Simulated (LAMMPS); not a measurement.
Impacts of Si atoms on a fresh (001) slab of C (diamond structure) at 300 K, 0° from the normal (azimuth 0°), 38, 17 and 10 impacts at 200, 500 and 1000 eV; slab depth and time followed grow with the energy.

Computed with classical MD, pair style tersoff/zbl, file SiC.tersoff.zbl, run in LAMMPS.

| energy (eV) | vacant sites below 4 Å (per ion) |
|---|---|
| 200 | 0.0263 |
| 500 | 1.18 |
| 1000 | 4.40 |

Problem. Fit a power law, ln y = a + b ln x, to these rows (x is the first column, y the second) and predict the run at x = 750.

Solution. Least squares gives a = -20.508 and b = 3.232. At x = 750 the fit predicts 2.43 per ion. The run itself gave 2.5 ± 0.4, so the fit is 4 % low, within the run's error. The match is partly luck: the rows don't follow one power law (the fit is too low at 500 eV and too high at 1000 eV), and the 200 eV value is a single vacant site in 38 impacts, so the exponent is poorly known.

Caution: the (001) face starts bulk-cut, without dimer rows.

Caution: depths under zero lie above the old surface, the extra atoms can include the ion, and sites are counted after a short relaxation.

Caution: no electronic stopping, which lengthens ranges.
